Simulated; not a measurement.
# TaC, response to strain and stress

Start from TaC in the rock salt structure (space group Fm-3m, No. 225; relaxed with 0.1 eV smearing).

```
CELL_PARAMETERS angstrom
      0.00000     2.23798     2.23798
      2.23798     0.00000     2.23798
      2.23798     2.23798     0.00000
ATOMIC_POSITIONS crystal
  C  0.00000 0.00000 0.00000
  Ta 0.50000 0.50000 0.50000
```

Cartesian axes are those of the cell as printed.

Strains are applied to the cell and any free atomic positions relax; under biaxial strain the out-of-plane vector relaxes too; under stress the whole cell relaxes.

All numbers come from plane-wave PAW DFT at the PBE level (unnamed code 420 eV), no SOC, earlier PAW set.

Candidates:
(a) uniaxial stress, 8 GPa compression along x
(b) tensor shear ε_xy = −2.13 %
(c) biaxial strain +1.73 %, plane normal [111], relaxed out of plane
(d) biaxial strain −4.02 %, plane normal [110], relaxed out of plane

Notes on the quantities. energy relative to the base: free energy F.

Q: Order them by energy relative to the base, lowest first.

A: (a) uniaxial stress, 8 GPa compression along x (+3.0 meV/atom), (b) tensor shear ε_xy = −2.13 % (+11 meV/atom), (c) biaxial strain +1.73 %, plane normal [111], relaxed out of plane (+12 meV/atom), (d) biaxial strain −4.02 %, plane normal [110], relaxed out of plane (+83 meV/atom)

Beyond what the load breaks, stability against distortions was not tested. All final runs are without spin polarisation. An odd electron count without spin: TaC.
